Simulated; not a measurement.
We consider antifluorite K2Te, described by r²SCAN+rVV10 (PAW).

Run with plane-wave cutoff 560 eV, 8×8×8 k mesh, Fermi–Dirac smearing 0.01 eV, scalar-relativistic PAW data made under PBE.

Cell (relaxed at this level):

Space group Fm-3m (No. 225); a = b = c = 8.1201 Å, α = β = γ = 90.00°

```csv
atom,site,symmetry,x,y,z
K,8c,-43m,0.2500,0.2500,0.2500
Te,4a,m-3m,0.0000,0.0000,0.0000
```
(The calculation used a cell of 3 atoms; values per cell refer to that cell.)

**Question.** Predict the band gap.

**Answer.** 
* **band gap**: 2.54 eV (on the SCF k mesh)

Note: the relaxation could not lower the start's symmetry, so the cell can be a saddle point above a distorted one.

Spin–orbit coupling is not included; with these elements it can move the gap by several tenths of an eV or more.

Static lattice: no zero-point or thermal effects.
